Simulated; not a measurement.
# YN: uniaxial stress, 8 GPa tension along x

Base system: YN in the rock salt structure (space group Fm-3m, No. 225; a = 4.9060 Å). Axes: x, y, z lie along the cube axes.

Perturbation: uniaxial stress, 8 GPa tension along x; all other stress components relax to zero.

Level of theory: PBE (PAW; 420 eV plane waves; without spin-orbit coupling), earlier PAW set. k-mesh 12×12×12 (Γ-centred); smearing 0.05 eV (Fermi–Dirac).

```csv
quantity,base,changed,shift
volume per atom,14.76 Å³,15.08 Å³,+0.32 Å³
space group,Fm-3m (No. 225),I4/mmm (No. 139),–
shortest interatomic distance,4.636 bohr,4.604 bohr,-0.032 bohr
energy relative to the base (free energy F),0 meV/atom,+14 meV/atom,+14 meV/atom
band gap,0.21 eV,0.16 eV,-0.05 eV
gap character,–,"indirect, Γ → X",–
smallest direct gap,0.61 eV,0.58 eV,-0.022 eV
electron mass,"1.3 mₑ along k, 0.11 mₑ across (off the special points)","1.3 mₑ along k, 0.12 mₑ across (at X)",–
"valence-band top at Γ (three highest levels, from the VBM)","0.00, 0.00, 0.00 eV","0.00, 0.00, -0.15 eV",–
"valley order (the lowest conduction-band minima on the path, energy above the VBM, named in the base's zone)",X along ⟨100⟩ 0.21 eV,X along [010] 0.16 eV; X along [100] 0.27 eV,–
"strain response (xx, yy, zz)",–,"(+3.55, −0.68, −0.68) %",–
secant Young's modulus along x,–,230 GPa,–
mean lateral Poisson ratio,–,0.19,–
```

Effective masses come from finite differences of ±0.01 Å⁻¹. Along k means along the line from Γ to the band edge. Beyond what the load breaks, stability against distortions was not tested. The zero or small gap of YN can change with the level of theory. k-point labels follow each cell's own Brillouin zone.
